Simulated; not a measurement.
Consider the following.

```
CELL_PARAMETERS angstrom
      0.05293     2.56696     2.56696
      2.56696     0.05293     2.56696
      2.56696     2.56696     0.05293
ATOMIC_POSITIONS crystal
  Sr 0.00000 0.00000 0.00000
  O  0.50000 0.50000 0.50000
```

Level of theory: r2SCAN, rigid bands (plane waves, PAW, scalar-relativistic). Condition of this run: biaxial stress in (111) of 3.6 GPa (compression positive) (the target of the relaxation). How the cell was made: cell and atoms relaxed with PBEsol, then loaded as said.

### Question
Predict the electron conductivity mass (n e² τ/σ) at 300 K, by direction if it differs.

### Answer
0.51 mₑ along each of x, y and z; slightly heavier along [111] than across it.

### Question
Predict the hole conductivity mass (n e² τ/σ) at 300 K, by direction if it differs.

### Answer
1.50 mₑ along each of x, y and z; again slightly heavier along [111] than across it.

### Question
And the band gap?

### Answer
3.75 eV at this level; semilocal functionals usually fall short of the measured gap.

Rigid bands, one relaxation time for all states, no polarons. Spin-orbit coupling is left out; where it splits the top of the valence band it changes the hole mass and lowers the gap by about a third of the splitting. Geometry: cell and atoms relaxed with PBEsol.
